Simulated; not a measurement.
The parent structure is NaCl in the rock salt structure (space group Fm-3m, No. 225; a = 5.6956 Å). Axes: x, y, z lie along the cube axes.

Calculations: PBE, no spin-orbit coupling, earlier PAW set.

Before the change:

* **Band gap**: 5.00 eV
* **Smallest direct gap**: 5.00 eV

One thing is altered: a free-standing slab of 1 layer (2 atoms, 2 a layer) is cut normal to the z axis, with 15 Å of vacuum and the in-plane cell held at bulk; forces were under the threshold from the start, so the atoms kept their bulk positions.

Task: What does the calculation give for the gap character after the change?

Result: The gap character amounts to indirect, M → Γ.

Task: Estimate the effect on the band gap.

Result: The band gap drops by 0.285 eV, from 5.00 eV to 4.71 eV.

Task: Estimate the effect on the smallest direct gap.

Result: The smallest direct gap decreases by 0.17 eV to 4.83 eV.

Stability against distortions was not tested. Labels are those of the standard path for the cell's own space group.
